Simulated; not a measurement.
rock salt NaI, quasi-harmonic approximation with DFT at the PBE level. Spin-orbit coupling is not included.

```csv
T (K),α_L (10⁻⁶/K),C_P (J/mol/K),bulk modulus B_T (GPa),γ
50,31.8,32.6,14.2,1.77
100,49.5,45.3,13.4,1.93
150,___,49.7,12.7,2.00
200,63.5,52.2,12.0,2.06
250,69.6,54.4,___,2.11
300,77.2,56.7,10.4,2.17
350,89.4,59.9,9.2,2.25
```

What belongs in the gaps?


- 150, α_L (10⁻⁶/K): 57.5
- 250, bulk modulus B_T (GPa): 11.3

No phase change or melting is allowed for: the numbers belong to this structure as given.
